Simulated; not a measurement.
# A computed series for MnSi: response to strain

Take MnSi (space group P2_13, No. 198; a = 4.518 Å; ferromagnetic) as the base. Axes: x, y, z lie along the cube axes.

Strains are applied to the cell and any free atomic positions relax; under biaxial strain the out-of-plane vector relaxes too.

Computed with an electronic-structure code, PBE, PAW, cutoff 420 eV, no SOC, earlier PAW set.

Notes on the quantities. energy relative to the base: free energy F.

```json
[
 {"variant": "base", "energy relative to the base": "0 meV/atom", "volume per atom": "11.53 Å³"},
 {"variant": "biaxial strain +1.90 %, plane normal [001], relaxed out of plane", "energy relative to the base": "___", "volume per atom": "___"},
 {"variant": "isotropic strain −0.35 %", "energy relative to the base": "+0.8 meV/atom", "volume per atom": "11.41 Å³"},
 {"variant": "uniaxial strain ε_xx = +1.10 %", "energy relative to the base": "+1.7 meV/atom", "volume per atom": "11.66 Å³"},
 {"variant": "uniaxial strain ε_zz = +0.24 %", "energy relative to the base": "+0.1 meV/atom", "volume per atom": "11.56 Å³"},
 {"variant": "tensor shear ε_xz = +3.60 %", "energy relative to the base": "+27 meV/atom", "volume per atom": "11.51 Å³"}
]
```

What belongs in the blanks?


- biaxial strain +1.90 %, plane normal [001], relaxed out of plane, energy relative to the base: +11 meV/atom
- biaxial strain +1.90 %, plane normal [001], relaxed out of plane, volume per atom: 11.85 Å³

The magnetic state is the one reached from the starting moments; the real material's order can differ, and small cells can't hold many antiferromagnetic ones. Without a gap, meshes like the base's 10×10×10 leave anisotropic stresses uncertain by several tenths of a GPa, and small strain energies with them. Stability against distortions was not tested.
